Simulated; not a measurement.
Given:

A slab with vacuum along the third vector:

```xyz
40
Lattice="5.5553 0.0000 0.0000 0.0000 5.5553 0.0000 0.0000 0.0000 30.0000" Properties=species:S:1:pos:R:3 pbc="T T T"
O      2.7776     2.7776     8.0778
O      0.0000     0.0000     8.0778
Sr     2.7776     0.0000     8.2764
Sr     0.0000     2.7776     8.2764
O      4.0443     1.2666    10.0422
O      4.2887     4.0443    10.0422
O      1.2666     1.5110    10.0422
O      1.5110     4.2887    10.0422
Ti     2.7776     2.7776     9.9973
Ti     0.0000     0.0000     9.9973
O      0.0000     0.0000    12.0347
O      2.7776     2.7776    12.0347
Sr     0.0000     2.7776    12.0876
Sr     2.7776     0.0000    12.0876
O      1.2707     4.0483    14.0059
O      1.5070     1.2707    14.0059
O      4.0483     4.2846    14.0059
O      4.2846     1.5070    14.0059
Ti     0.0000     0.0000    13.9919
Ti     2.7776     2.7776    13.9919
O      2.7776     2.7776    15.9828
O      0.0000     0.0000    15.9828
Sr     2.7776     0.0000    16.0189
Sr     0.0000     2.7776    16.0189
O      4.0498     1.2722    17.9487
O      4.2831     4.0498    17.9487
O      1.2722     1.5055    17.9487
O      1.5055     4.2831    17.9487
Ti     2.7776     2.7776    17.9250
Ti     0.0000     0.0000    17.9250
O      0.0000     0.0000    19.9349
O      2.7776     2.7776    19.9349
Sr     0.0000     2.7776    20.0831
Sr     2.7776     0.0000    20.0831
O      1.3817     4.1593    21.8799
O      1.3960     1.3817    21.8799
O      4.1593     4.1736    21.8799
O      4.1736     1.3960    21.8799
Ti     0.0000     0.0000    21.7828
Ti     2.7776     2.7776    21.7828
```

Set-up: 40 atoms, O24Sr8Ti8, 13.8 Å thick at the start; mesh 5x5x1; 0.025 eV smearing; dipole correction on; single point; on the structure that PBE left under its start's symmetry; no spin, no spin-orbit, no U.

Problem. Estimate the surface energy (mean of two unlike faces) that r2SCAN, at the PBE geometry returns for this input.

Solution. 1.25 J/m²
